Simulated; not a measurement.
The starting structures come from a database of crystals and need not be the phases stable at ambient conditions.

Given:

```xyz
4
Lattice="3.3078 0.0000 0.0000 0.0000 4.9829 0.0000 1.6539 0.0000 2.8646" Properties=species:S:1:pos:R:3 pbc="T T T"
Mg     1.6539     4.9721     0.9549
Mg     3.3078     2.4807     1.9098
O      1.6539     2.9776     0.9549
O      3.3078     0.4861     1.9098
```

Space group of this cell: P6_3mc, wurtzite. The cell is taken as given; by r2SCAN its mean pressure is -0.6 GPa.

The numbers are results of r2SCAN (plane waves, PAW), not measurements.

The current runs along the normal of the first two printed vectors; no spin-orbit coupling. Scaled by the factor s: the length along the current (ions clamped). The meshes follow the cell: 12×6×12 and 10×6 across at s = 0.97, 10×6×10 and 10×6 across at s = 1.00, 10×6×10 and 10×6 across at s = 1.03.

```json
[
 {"s": "0.97", "mean pressure (GPa)": "3.8", "band gap (eV)": "?"},
 {"s": "1.00", "mean pressure (GPa)": "-0.6", "band gap (eV)": "4.14"},
 {"s": "1.03", "mean pressure (GPa)": "-4.1", "band gap (eV)": "3.95"}
]
```

**Question.** Take the slope of the band gap against ln s from the two given rows, extrapolate to s = 0.97, and say what the run there gives.

**Answer.** Slope = (3.95 − 4.14) / ln 1.03 = -6.43 eV. The line gives 4.14 + (-6.43) × ln 0.97 = 4.34 eV. The run gives 4.35 eV, which agrees with the line within the rounding of the rows.
